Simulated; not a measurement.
## PBE against PBEsol: LaB6, uniaxial stress, 8 GPa tension along z

The parent structure is LaB₆ (space group Pm-3m, No. 221; a = 4.155 Å). Axes: x, y, z lie along the cube axes.

(Cell as relaxed with PBE.)

Levels (PAW): PBE (420 eV, scalar-relativistic without spin-orbit coupling); PBEsol (420 eV, scalar-relativistic without spin-orbit coupling).

Each level relaxes its own structure.

| base | PBE | PBEsol |
|---|---|---|
| volume per atom | 10.25 Å³ | 10.06 Å³ |
| lattice parameter a | 4.155 Å | 4.130 Å |
| band gap | zero | zero |

Now apply this change: uniaxial stress, 8 GPa tension along z; all other stress components relax to zero.

| quantity | PBE | PBEsol |
|---|---|---|
| energy relative to the base (free energy F) | +4.6 meV/atom | (withheld) |
| shortest interatomic distance | 1.660 Å | (withheld) |

Task: Predict the PBEsol column.

Result: 
- energy relative to the base (free energy F), PBEsol: +4.3 meV/atom
- shortest interatomic distance, PBEsol: 1.649 Å

PBE's shortest interatomic distance lies 0.011 Å above PBEsol's (0.7 %). Neither level is exact; PBEsol is the comparison here, not a measurement.

Without a gap, meshes like the base's 11×11×11 leave anisotropic stresses uncertain by several tenths of a GPa, and small strain energies with them. Load acts through the strain it causes; cell and atoms are relaxed under it. Beyond what the load breaks, stability against distortions was not tested. All final runs are without spin polarisation. An odd electron count without spin: LaB6.
